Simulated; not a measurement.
Base system: Ir in the fcc (Cu type) structure (space group Fm-3m, No. 225; a = 3.872 Å; relaxed with 0.1 eV smearing). Axes: x, y, z lie along the cube axes.

Level of theory: PBE, PAW, cutoff 420 eV, no spin-orbit coupling.

For the base:

The pressure is 0.0 GPa. The shortest interatomic distance is 2.738 Å.

Now apply this change: the cell is compressed by 0.50 % along z with no lateral relaxation, atoms relaxed at fixed cell.

Q: How does this affect the energy relative to the base?

A: The energy rises by 0.7 meV/atom.

Q: Estimate the effect on the pressure.

A: The pressure (mean of the normal stresses, compression positive) goes from zero to 1.8 GPa.

Q: What happens to the shortest interatomic distance?

A: The shortest interatomic distance shrinks by 0.007 Å, from 2.738 Å to 2.731 Å.

The cells carry an imposed strain or load. Stability against distortions was not tested. All final runs are without spin polarisation.
